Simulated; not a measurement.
Data:

```xyz
6
Lattice="-1.8834 1.8994 4.8441 1.9154 -1.8994 4.8566 1.8834 1.8994 -4.8441" Properties=species:S:1:pos:R:3 pbc="T T T"
Ti     0.0154     1.8994     2.4252
Ti    -0.0074     0.0000     0.0000
O     -0.0081     1.8994     0.4225
O      0.0296     0.0000     7.6980
O      0.0161     0.0000     2.0027
O      0.0104     1.8994     4.4278
```

No spin polarisation.

Calculations: Kohn–Sham DFT with the PBE functional, run with PAW and 420 eV plane waves, no spin-orbit coupling. Γ-centred 12×12×12 mesh, Fermi–Dirac width 0.05 eV.

### Question
Predict the smallest direct gap, band gap and pressure.

### Answer
- Smallest direct gap = 2.43 eV
- Band gap = 2.13 eV
- Pressure (mean of the normal stresses, compression positive) = 0.00 GPa

The cells carry an imposed strain or load. No phonon test of stability was made. All final runs are without spin polarisation. The cell was made from TiO$_{2}$ in the anatase structure (space group I4_1/amd, No. 141) by this change: tensor shear ε_xz = +0.33 %.
